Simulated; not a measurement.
A 65-atom cell of O interstitial in Al3Ti (I4/mmm), charge 0, off equilibrium (a step of a relaxation). Computed with PBE, PAW (plane waves to 420 eV). 3×3×4 shifted k-points, no spin polarisation. The relaxation began from host sites. No random moves were made, so the site's symmetry is held. Other starts of this defect can end lower.

```
65
Lattice="7.692 7.692 0.000 -7.692 7.692 0.000 0.000 0.000 8.621" Properties=species:S:1:pos:R:3 pbc="T T T"
Ti     0.000     0.000     0.079
Ti    -1.956     1.956     4.302
Ti     1.956     1.956     4.302
Ti     0.000     3.824    -0.018
Al     0.000     0.000     4.416
Al    -1.934     1.934     0.002
Al     0.000     1.922     2.177
Al     0.000     2.049     6.450
Al    -1.922     3.838     2.152
Al    -1.943     3.860     6.466
Al     1.934     1.934     0.002
Al     0.000     3.853     4.280
Al     1.922     3.838     2.152
Al     1.943     3.860     6.466
Al     0.000     5.772     2.138
Al     0.000     5.760     6.459
Ti    -3.846     3.846    -0.009
Ti    -5.736     5.736     4.302
Ti    -1.924     5.768     4.297
Ti    -3.868     7.692    -0.018
Al    -3.846     3.846     4.293
Al    -5.757     5.757     0.002
Al    -3.853     5.769     2.152
Al    -3.832     5.749     6.466
Al    -5.770     7.692     2.177
Al    -5.643     7.692     6.450
Al    -1.923     5.768     0.000
Al    -3.838     7.692     4.280
Al    -1.920     7.692     2.138
Al    -1.931     7.692     6.459
Al    -3.853     9.614     2.152
Al    -3.832     9.634     6.466
Ti     3.846     3.846    -0.009
Ti     1.924     5.768     4.297
Ti     5.736     5.736     4.302
Ti     3.868     7.692    -0.018
Al     3.846     3.846     4.293
Al     1.923     5.768     0.000
Al     3.853     5.769     2.152
Al     3.832     5.749     6.466
Al     1.920     7.692     2.138
Al     1.931     7.692     6.459
Al     5.757     5.757     0.002
Al     3.838     7.692     4.280
Al     5.770     7.692     2.177
Al     5.643     7.692     6.450
Al     3.853     9.614     2.152
Al     3.832     9.634     6.466
Ti     0.000     7.692    -0.016
Ti    -1.924     9.616     4.297
Ti     1.924     9.616     4.297
Ti     0.000    11.560    -0.018
Al     0.000     7.692     4.294
Al    -1.923     9.615     0.000
Al     0.000     9.612     2.138
Al     0.000     9.623     6.459
Al    -1.922    11.545     2.152
Al    -1.943    11.524     6.466
Al     1.923     9.615     0.000
Al     0.000    11.530     4.280
Al     1.922    11.545     2.152
Al     1.943    11.524     6.466
Al     0.000    13.462     2.177
Al     0.000    13.335     6.450
O      0.000     0.000     6.526
```

**Question.** Which atoms (counted from 1) feel the largest forces, and how much energy is released by the end of this relaxation?

**Answer.** 
```json
[
 {"atom": "O65", "Fx": "0.00", "Fy": "0.00", "Fz": "1.35", "size (eV/Å)": "1.35"},
 {"atom": "Ti1", "Fx": "0.00", "Fy": "0.00", "Fz": "-0.60", "size (eV/Å)": "0.60"},
 {"atom": "Al5", "Fx": "0.00", "Fy": "0.00", "Fz": "-0.51", "size (eV/Å)": "0.51"}
]
```
Relaxation lowers the energy by 0.34 eV.
